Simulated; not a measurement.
O on the N site in zinc-blende BN. All values below come from PBE, PAW (plane waves to 420 eV).

Input file:

Input:
```yaml
crystal:
  lattice:
    - [7.2496712, 0.0, 0.0]
    - [0.0, 0.0, -7.2496712]
    - [0.0, 7.2496712, 0.0]
  atoms:
    - { symbol: B, position: [-0.0013428232, 0.0011239412, 0.0080888619] }
    - { symbol: B, position: [0.0069625219, 0.2521629306, 0.2539167749] }
    - { symbol: B, position: [0.2466915345, 0.0075591365, 0.2506400136] }
    - { symbol: B, position: [0.2527538863, 0.2577252268, -0.0011104444] }
    - { symbol: O, position: [0.1233857861, 0.1171587747, 0.3729010465] }
    - { symbol: N, position: [0.1303854342, 0.3734405401, 0.1189122016] }
    - { symbol: N, position: [0.3818943772, 0.1289036254, 0.1273927759] }
    - { symbol: N, position: [0.3784822042, 0.3809144049, 0.3796249513] }
    - { symbol: B, position: [0.0068135219, 0.0043349782, 0.4981889262] }
    - { symbol: B, position: [0.00654989, 0.2548912035, 0.7512927394] }
    - { symbol: B, position: [0.2552692266, -0.0057842587, 0.7526969814] }
    - { symbol: B, position: [0.2454971587, 0.2560332578, 0.4965619299] }
    - { symbol: N, position: [0.123835212, 0.1235236072, 0.8830597543] }
    - { symbol: N, position: [0.1307841023, 0.372245116, 0.6302393587] }
    - { symbol: N, position: [0.3696705794, 0.1230995222, 0.6189600028] }
    - { symbol: N, position: [0.3757673454, 0.3759610251, 0.8751696296] }
    - { symbol: B, position: [-0.0026992693, 0.4976732238, -0.0074696829] }
    - { symbol: B, position: [0.0043109667, 0.7519473385, 0.2432088628] }
    - { symbol: B, position: [0.2456887582, 0.5028883871, 0.2564472102] }
    - { symbol: B, position: [0.2421183764, 0.7475914541, -0.000758302] }
    - { symbol: N, position: [0.1238620521, 0.6246394826, 0.3831897013] }
    - { symbol: N, position: [0.1249797756, 0.8825275493, 0.1215602764] }
    - { symbol: N, position: [0.3751301798, 0.6237939293, 0.1247361646] }
    - { symbol: N, position: [0.3718419244, 0.8759994701, 0.3825844396] }
    - { symbol: B, position: [-0.005026671, 0.5063650824, 0.501647547] }
    - { symbol: B, position: [0.0034952576, 0.7447602759, 0.7553688519] }
    - { symbol: B, position: [0.2537681336, 0.5021818007, 0.7570382541] }
    - { symbol: B, position: [0.2537774805, 0.7573554484, 0.4996476854] }
    - { symbol: N, position: [0.1261702545, 0.6247145393, 0.875300298] }
    - { symbol: N, position: [0.1329925616, 0.8763161579, 0.6233021208] }
    - { symbol: N, position: [0.3741127037, 0.6241460956, 0.6248427899] }
    - { symbol: N, position: [0.3744352667, 0.874635625, 0.8760437766] }
    - { symbol: B, position: [0.4961612129, -0.0051493074, -0.0052196218] }
    - { symbol: B, position: [0.4957109128, 0.2490574859, 0.2429849089] }
    - { symbol: B, position: [0.74673305, 0.0056390787, 0.244898634] }
    - { symbol: B, position: [0.7433020741, 0.254752881, -0.0010217716] }
    - { symbol: N, position: [0.6206585466, 0.131226994, 0.3782973374] }
    - { symbol: N, position: [0.6261585765, 0.37522993, 0.1253820929] }
    - { symbol: N, position: [0.8695660509, 0.1312407719, 0.1248548469] }
    - { symbol: N, position: [0.869015427, 0.3715057073, 0.379524479] }
    - { symbol: B, position: [0.5017443332, -0.004531414, 0.4932977844] }
    - { symbol: B, position: [0.4932279536, 0.2470826627, 0.7462417243] }
    - { symbol: B, position: [0.7541840516, -0.0069748797, 0.7484700096] }
    - { symbol: B, position: [0.7461686252, 0.2505754249, 0.5073133822] }
    - { symbol: N, position: [0.6259150241, 0.1247223789, 0.8757917195] }
    - { symbol: N, position: [0.6259903393, 0.3745189013, 0.625573528] }
    - { symbol: N, position: [0.8705074499, 0.1199602727, 0.6202131171] }
    - { symbol: N, position: [0.8742445284, 0.3740163143, 0.8750527974] }
    - { symbol: B, position: [0.5010459011, 0.5000503053, -0.0006668752] }
    - { symbol: B, position: [0.4983986204, 0.7438474651, 0.2552988682] }
    - { symbol: B, position: [0.7509905644, 0.5044797974, 0.2431118723] }
    - { symbol: B, position: [0.7494441735, 0.7491316855, -0.0006915556] }
    - { symbol: N, position: [0.6247254964, 0.6257787437, 0.3759270212] }
    - { symbol: N, position: [0.6242555673, 0.8740383662, 0.124750515] }
    - { symbol: N, position: [0.8754440009, 0.6251486581, 0.1261497505] }
    - { symbol: N, position: [0.8762186353, 0.8766135639, 0.3669745751] }
    - { symbol: B, position: [0.4980139753, 0.5072515828, 0.5034592425] }
    - { symbol: B, position: [0.4990866811, 0.749279547, 0.7495664582] }
    - { symbol: B, position: [0.7492325122, 0.5000684781, 0.750973363] }
    - { symbol: B, position: [0.7569629396, 0.7541925088, 0.4984390876] }
    - { symbol: N, position: [0.6237960394, 0.6248494573, 0.8752626367] }
    - { symbol: N, position: [0.6242547981, 0.8747298281, 0.6259554285] }
    - { symbol: N, position: [0.8748120046, 0.6257845358, 0.6259435697] }
    - { symbol: N, position: [0.8745184497, 0.8744461395, 0.8739987457] }
  host:
    repeats: [2, 2, 2]
    atoms:
      - { symbol: B, position: [0.0, 0.0, 0.0] }
      - { symbol: B, position: [0.0, 0.5, 0.5] }
      - { symbol: B, position: [0.5, 0.0, 0.5] }
      - { symbol: B, position: [0.5, 0.5, 0.0] }
      - { symbol: N, position: [0.25, 0.25, 0.75] }
      - { symbol: N, position: [0.25, 0.75, 0.25] }
      - { symbol: N, position: [0.75, 0.25, 0.25] }
      - { symbol: N, position: [0.75, 0.75, 0.75] }
basis:
  ecutwfc: 420
  ecutrho_ratio: 4
  xc_grid: 2
kpoints:
  mp_grid: { grid: [2, 2, 2], shift: [0.5, 0.5, 0.5] }
hamiltonian:
  xc: pbe
  dispersion: none
  pseudopotentials: { kind: paw }
total_charge: 1
scf:
  n_extra_bands: 10
  occupations: { method: fermi_dirac, width: 0.01 }
relax:
  f_tol: 0.02
  max_steps: 90
checkpoint:
  write: qp1m0.run
  write_every: 1000
output:
  forces: true
  charged_corrections:
    epsilon: 4.615
    static_epsilon: 6.971
    defect_position: [0.125, 0.125, 0.375]
```

Output (later SCF tables left out, long numbers rounded):

```
Relaxation: its limit of steps is 90 (relax.max_steps)
WARN dft: RAYON_NUM_THREADS=4 ignored (pool sized by the plan → 4); use --threads N
Pseudopotentials: kind: paw
Pseudopotential: B, paw, valence charge 3
Pseudopotential: O, paw, valence charge 6
Pseudopotential: N, paw, valence charge 5
Functional definition: PBE
Crystal: 64 atoms, lattice volume = 381.026 Å³
Basis set: ecut = 420 eV, 7441 PW (Γ), exchange–correlation on 100×100×100 points (8 copies of the dense FFT grid, shifted against one another)
Bands: 138, of which v1, the nominal top of the filled ones, is band 128 counted from 1 (127 counted from 0)
Symmetry: 1 space group operations
Space group: P1 (ITA 1), of the structure as read, at distance tolerance 7.2e-5 Å
k-points: 4 of 8 (time reversal used)
Initial density: superposition of atomic densities (neutral atoms scaled as one to the charged cell's electrons …
Initial wavefunctions: pseudopotential atomic-orbital guess
Eigensolver: davidson
Functional: x = pbe(κ = 0.804, μ = 0.219515), c = pbe(β = 0.066725)
SCF iter   1: F=—  HF=-17543.980762 eV  |F-HF|=—  |Δ(HF+E_count)|=         —  Δρ=6.11e-3  dr2=1.87e-1  ethr=1.77e-3  ⟨swp⟩=7.0  Hψ=2788  notcnv=0
all-band conjugate gradients solve this SCF's bands
preconditioner: auto → Resta (q_TF=auto, 2.553 Å⁻¹)
SCF iter   2: F=—  HF=-17543.941767 eV  |F-HF|=—  |Δ(HF+E_count)|=   3.90e-2  Δρ=2.05e-3  dr2=2.75e-2  ethr=7.30e-5  ⟨swp⟩=3.0  Hψ=1099  notcnv=0  defer=13
SCF iter   3: F=—  HF=-17543.939096 eV  |F-HF|=—  |Δ(HF+E_count)|=   2.67e-3  Δρ=9.10e-4  dr2=3.89e-3  ethr=1.07e-5  ⟨swp⟩=3.0  Hψ=823  notcnv=0  defer=13
SCF iter   4: F=—  HF=-17543.937923 eV  |F-HF|=—  |Δ(HF+E_count)|=   1.17e-3  Δρ=2.35e-4  dr2=1.44e-4  ethr=1.52e-6  ⟨swp⟩=2.0  Hψ=1078  notcnv=0  defer=13
SCF iter   5: F=—  HF=-17543.937959 eV  |F-HF|=—  |Δ(HF+E_count)|=   3.58e-5  Δρ=1.03e-4  dr2=2.49e-5  ethr=5.64e-8  ⟨swp⟩=2.0  Hψ=1051  notcnv=0  defer=13
SCF iter   6: F=-17543.937958 eV  HF=-17543.937958 eV  |F-HF|=4.43e-7  |Δ(HF+E_count)|=   1.21e-6  Δρ=1.81e-5  dr2=6.08e-7  ethr=3.91e-9  ⟨swp⟩=4.0  Hψ=2104  notcnv=0
SCF 1 converged in 6 iterations: F = -17543.937958 eV  dr2 = 6.08e-7
relax step   1: F+E_penalty+E_count = -17543.93795845 eV  Δ(F+E_penalty+E_count) = +0.000e0 eV  max|allowed force component| = 3.868e0 eV/Å  Δτ_max = 0.0000 Å  (6 SCF iters, dr2 threshold 1.00e-5 eV, accepted)
relax step   2: F+E_penalty+E_count = -17546.59593159 eV  Δ(F+E_penalty+E_count) = -2.658e0 eV  max|allowed force component| = 1.646e0 eV/Å  Δτ_max = 0.0922 Å  (5 SCF iters, dr2 threshold 1.00e-4 eV, accepted)
relax step   3: F+E_penalty+E_count = -17547.37462540 eV  Δ(F+E_penalty+E_count) = -7.787e-1 eV  max|allowed force component| = 9.669e-2 eV/Å  Δτ_max = 0.0854 Å  (6 SCF iters, dr2 threshold 1.00e-4 eV, accepted)
relax step   4: F+E_penalty+E_count = -17547.37694798 eV  Δ(F+E_penalty+E_count) = -2.323e-3 eV  max|allowed force component| = 6.513e-3 eV/Å  Δτ_max = 0.0064 Å  (5 SCF iters, dr2 threshold 5.84e-7 eV, accepted)
relax step   5: F+E_penalty+E_count = -17547.37694806 eV  Δ(F+E_penalty+E_count) = -7.571e-8 eV  max|allowed force component| = 6.539e-3 eV/Å  Δτ_max = 0.0000 Å  (2 SCF iters, accepted)
NSCF: frozen V_eff on 4 k-points
the band table was solved once a step of the walk had ended and its energy, with any forces and stress, was formed, with the checks that follow a solve (2524 …
SCF converged after 2 iterations
Stability not checked: this state was not tested for a lower state beside it, because too few of the mixer's solves of this state at the end of the SCF gave a …
Free energy (F): -17547.376948 eV
Harris-Foulkes:  -17547.376948 eV  (|F-HF|=1.40e-9)
Internal energy: -17547.376948 eV  (E = F + TS)
E sigma→0 (E₀):  -17547.376948 eV
Fermi energy:    13.319244 eV
--- Per-component energies (eV) ---
  E_band       = 801.619127
  E_kinetic    = 5941.931687
  E_local      = -5763.919506  (includes V_loc(G=0)·N_el)
  E_nonlocal   = 1808.416641
  E_hartree    = 1631.278265
  E_xc         = -2987.520798
  E_vxc        = -3715.692668  (∫ρ·V_xc dr)
  E_paw        = -6634.369910  (= ΣΔE_a)
  E_vpaw       = -731.678721  (= ΣTr[D̂ρ^β])
  E_aug_tail   = 0.005687  (compensation charges beyond the density's cutoff)
  E_ewald      = -11543.199016
  E_smearing   = -0.000000  (= −TS)
  E_closure    = -0.000000  (closes the sum)
  E_deformation_potential = 20.585736  (in the stress; not in F)
  Σ components = -17547.376948   (vs F -17547.376948, Δ=0.00e0)
  [band-id]    e_kinetic+e_local+e_nonlocal+2·e_hartree+e_vxc+e_vpaw+e_augmentation_tail = 801.619651   (vs E_band 801.619127, Δ=5.23e-4)
--- Forces (eV/Å), atoms counted from 1 ---
  atom   1  B     -0.00198447    -0.00082785     0.00083077
  atom   2  B     -0.00252868    -0.00229306    -0.00293359
  atom   3  B      0.00653903    -0.00133952     0.00258094
  atom   4  B      0.00331937    -0.00087265    -0.00069434
  atom   5  O      0.00073363    -0.00215312    -0.00116306
  atom   6  N     -0.00251006     0.00099855     0.00122564
  atom   7  N     -0.00364089     0.00025354     0.00064024
  atom   8  N      0.00067798     0.00164048    -0.00043136
  atom   9  B     -0.00305010     0.00284027     0.00318355
  atom  10  B     -0.00202447     0.00003485    -0.00197487
  atom  11  B      0.00149246    -0.00005159     0.00132333
  atom  12  B     -0.00043114     0.00087291     0.00057572
  atom  13  N      0.00056737    -0.00197295    -0.00100268
  atom  14  N      0.00233561     0.00019966     0.00051757
  atom  15  N      0.00138979     0.00013994    -0.00210339
  atom  16  N     -0.00079621    -0.00177488    -0.00076507
  atom  17  B     -0.00085439    -0.00077614     0.00116847
  atom  18  B     -0.00201282     0.00008970    -0.00027012
  atom  19  B      0.00226452    -0.00153067    -0.00023973
  atom  20  B      0.00178680     0.00117083     0.00027075
  atom  21  N      0.00035839    -0.00093934     0.00031967
  atom  22  N      0.00234991     0.00048901     0.00104380
  atom  23  N     -0.00161446     0.00099937    -0.00176027
  atom  24  N     -0.00275334    -0.00391704    -0.00062198
  atom  25  B     -0.00250900     0.00154458     0.00075623
  atom  26  B     -0.00148756     0.00008340    -0.00059328
  atom  27  B      0.00023690    -0.00136829     0.00057019
  atom  28  B      0.00194583     0.00142701     0.00130600
  atom  29  N     -0.00029826     0.00087499     0.00027310
  atom  30  N     -0.00382163    -0.00036581    -0.00002083
  atom  31  N     -0.00202676    -0.00073205     0.00057698
  atom  32  N     -0.00185404     0.00271785    -0.00119047
  atom  33  B      0.00149552    -0.00156531     0.00036285
  atom  34  B      0.00218028    -0.00031106    -0.00166675
  atom  35  B     -0.00061980    -0.00179597     0.00130588
  atom  36  B     -0.00128525     0.00066831     0.00098800
  atom  37  N     -0.00128869    -0.00036642    -0.00021372
  atom  38  N      0.00101385     0.00079885    -0.00096897
  atom  39  N      0.00123077     0.00159601    -0.00279343
  atom  40  N      0.00193332    -0.00330742     0.00075592
  atom  41  B      0.00087582     0.00184473     0.00076509
  atom  42  B      0.00156840    -0.00027899     0.00146858
  atom  43  B     -0.00183045     0.00080167     0.00026053
  atom  44  B     -0.00214584     0.00252680    -0.00073488
  atom  45  N     -0.00116060     0.00010430     0.00066781
  atom  46  N     -0.00288337     0.00021300    -0.00082969
  atom  47  N      0.00054128     0.00085091     0.00067663
  atom  48  N      0.00267643     0.00188158     0.00016625
  atom  49  B      0.00071958    -0.00102393     0.00025829
  atom  50  B      0.00045633    -0.00054584     0.00026650
  atom  51  B     -0.00183283     0.00058449     0.00077799
  atom  52  B     -0.00092559    -0.00028738    -0.00069699
  atom  53  N      0.00151557     0.00045934    -0.00115183
  atom  54  N     -0.00257871     0.00192520    -0.00085824
  atom  55  N      0.00256515     0.00141579     0.00228917
  atom  56  N      0.00135899     0.00155197     0.00083502
  atom  57  B      0.00140372    -0.00061991     0.00029894
  atom  58  B      0.00079221    -0.00018001     0.00006180
  atom  59  B     -0.00162152    -0.00073576     0.00090901
  atom  60  B     -0.00089843     0.00103398    -0.00001587
  atom  61  N      0.00049287     0.00062900    -0.00118273
  atom  62  N      0.00179827    -0.00073403    -0.00073236
  atom  63  N      0.00256139    -0.00014471    -0.00202227
  atom  64  N      0.00210455    -0.00244778    -0.00067832
  max |Σ_I F_I| component: 3.39e-5 eV/Å
--- Charged-cell corrections in eV (Makov–Payne, q = +1.000 e, ε = 6.971) ---
  F (periodic)     = -17547.376948  (uncorrected; the corrections below are reported, never added to it)
  E_corr1          = +0.404216  (monopole, q²α_M/2εL)
  F Makov-Payne    = -17546.972732  (F + E_corr1; no measured alignment; for a localised charge, not one spread in a band: unchecked)
  no potential alignment in this run, which stands beside a crystal …
--- Band table (eV) ---
--- Relaxed structure (5 steps of the walk, 5 accepted, 0 SCFs on fresh bases) ---
  F+E_penalty+E_count = -17547.37694806 eV   max|allowed force component| = 6.539e-3 eV/Å
  atoms:
    - { symbol: B, position: [0.000105, 0.000895, -0.000478] }
    - { symbol: B, position: [-0.006550, 0.257108, 0.243712] }
    - { symbol: B, position: [0.256298, -0.005753, 0.243719] }
    - { symbol: B, position: [0.249656, 0.250454, -0.000470] }
    - { symbol: O, position: [0.124879, 0.125666, 0.375155] }
    - { symbol: N, position: [0.124626, 0.374948, 0.125883] }
    - { symbol: N, position: [0.374157, 0.125409, 0.125886] }
    - { symbol: N, position: [0.374147, 0.374941, 0.375407] }
    - { symbol: B, position: [-0.006531, -0.005749, 0.506569] }
    - { symbol: B, position: [0.000115, 0.250450, 0.750773] }
    - { symbol: B, position: [0.249668, 0.000902, 0.750777] }
    - { symbol: B, position: [0.256344, 0.257139, 0.506603] }
    - { symbol: N, position: [0.124884, 0.125671, 0.875158] }
    - { symbol: N, position: [0.125149, 0.374950, 0.624416] }
    - { symbol: N, position: [0.374148, 0.125943, 0.624415] }
    - { symbol: N, position: [0.374776, 0.375563, 0.875433] }
    - { symbol: B, position: [-0.000832, 0.501393, -0.000562] }
    - { symbol: B, position: [0.000108, 0.750052, 0.250360] }
    - { symbol: B, position: [0.249659, 0.501308, 0.250372] }
    - { symbol: B, position: [0.250603, 0.749975, -0.000570] }
    - { symbol: N, position: [0.124886, 0.625685, 0.375149] }
    - { symbol: N, position: [0.125141, 0.876416, 0.125878] }
    - { symbol: N, position: [0.374778, 0.625400, 0.125253] }
    - { symbol: N, position: [0.374159, 0.876414, 0.374893] }
    - { symbol: B, position: [0.000115, 0.501313, 0.499924] }
    - { symbol: B, position: [-0.000827, 0.749970, 0.750848] }
    - { symbol: B, position: [0.250611, 0.501390, 0.750867] }
    - { symbol: B, position: [0.249671, 0.750058, 0.499927] }
    - { symbol: N, position: [0.124888, 0.625682, 0.875142] }
    - { symbol: N, position: [0.124640, 0.876415, 0.624412] }
    - { symbol: N, position: [0.374787, 0.625950, 0.625042] }
    - { symbol: N, position: [0.374786, 0.875784, 0.874862] }
    - { symbol: B, position: [0.500595, -4.31528e-05, -0.000557] }
    - { symbol: B, position: [0.500507, 0.250448, 0.250366] }
    - { symbol: B, position: [0.749262, 0.000899, 0.250366] }
    - { symbol: B, position: [0.749184, 0.251402, -0.000570] }
    - { symbol: N, position: [0.624894, 0.125676, 0.375146] }
    - { symbol: N, position: [0.624610, 0.375561, 0.125253] }
    - { symbol: N, position: [0.875619, 0.125935, 0.125874] }
    - { symbol: N, position: [0.875622, 0.374948, 0.374888] }
    - { symbol: B, position: [0.500514, 0.000900, 0.499923] }
    - { symbol: B, position: [0.500595, 0.251405, 0.750859] }
    - { symbol: B, position: [0.749190, -4.28893e-05, 0.750845] }
    - { symbol: B, position: [0.749274, 0.250457, 0.499916] }
    - { symbol: N, position: [0.624894, 0.125681, 0.875142] }
    - { symbol: N, position: [0.625175, 0.375563, 0.625033] }
    - { symbol: N, position: [0.875632, 0.125412, 0.624403] }
    - { symbol: N, position: [0.874994, 0.375570, 0.874863] }
    - { symbol: B, position: [0.499960, 0.500750, 7.82581e-05] }
    - { symbol: B, position: [0.500593, 0.749972, 0.249425] }
    - { symbol: B, position: [0.749183, 0.501387, 0.249420] }
    - { symbol: B, position: [0.749811, 0.750597, 6.4665e-05] }
    - { symbol: N, position: [0.624881, 0.625672, 0.375140] }
    - { symbol: N, position: [0.625170, 0.875782, 0.125247] }
    - { symbol: N, position: [0.874989, 0.625959, 0.125247] }
    - { symbol: N, position: [0.875621, 0.876416, 0.375402] }
    - { symbol: B, position: [0.500595, 0.501384, 0.500870] }
    - { symbol: B, position: [0.499965, 0.750599, 0.750221] }
    - { symbol: B, position: [0.749819, 0.500755, 0.750220] }
    - { symbol: B, position: [0.749180, 0.749970, 0.500856] }
    - { symbol: N, position: [0.624885, 0.625668, 0.875143] }
    - { symbol: N, position: [0.624609, 0.875785, 0.625036] }
    - { symbol: N, position: [0.874991, 0.625401, 0.625032] }
    - { symbol: N, position: [0.874992, 0.875782, 0.875423] }
```
